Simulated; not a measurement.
# KZnF3: energy against strain

KZnF3 (cubic perovskite, Pm-3m, 13.308 Å³/atom at rest) under an equal strain ε in the (111) plane with the normal axis free, as in a coherent film. PBEsol in a plane-wave DFT program (PAW, default set), 420 eV, 8×8×8 Γ-centred mesh, Fermi-Dirac smearing 0.05 eV; ions are relaxed within the symmetry of each cell.

Here s stands for strain and y for E less E0.

```csv
strain (%),E less E0 (meV/atom)
-2.50,?
-1.00,1.15
-0.50,0.30
0.00,0.00
0.50,0.28
1.00,1.08
```

The 5 complete rows are fitted with a parabola, y against s. Least squares gives y = 0.008 - 0.0320·s + 1.1086·s². Residuals (row less fit): 0.001, -0.001, -0.008, 0.011, -0.005; standard error 0.010 (degrees of freedom: 2). Twice the quadratic coefficient over the volume, 2 × 1.1086 meV × 10⁴ × 0.1602 / 13.308 Å³, is twice the biaxial elastic modulus of this plane = 267 ± 3 GPa.

Q: Predict the withheld y at s = -2.50 from the fit, and compare with the calculation.

A: y = 0.008 - 0.0320 × (-2.5) + 1.1086 × (-2.5)² = 7.017 meV/atom. The calculation gives 6.96 meV/atom, 0.057 meV/atom below the prediction (0.8 % of the range of y in the table). The row lies outside the fitted rows, so this is an extrapolation. From the scatter of the fitted rows alone, a prediction at this place has a standard error of 0.065 meV/atom, so the miss is 0.9 times that.

The primitive cell can neither tilt nor turn polar against its symmetry, as such crystals can under strain. Rows are the converged runs of the series near zero and its far end; series whose fitted rows scatter by over a few per cent of the range, as at a crossing or softening among them, aren't shown in this form. Most that stay on the fit to the last digits aren't either.
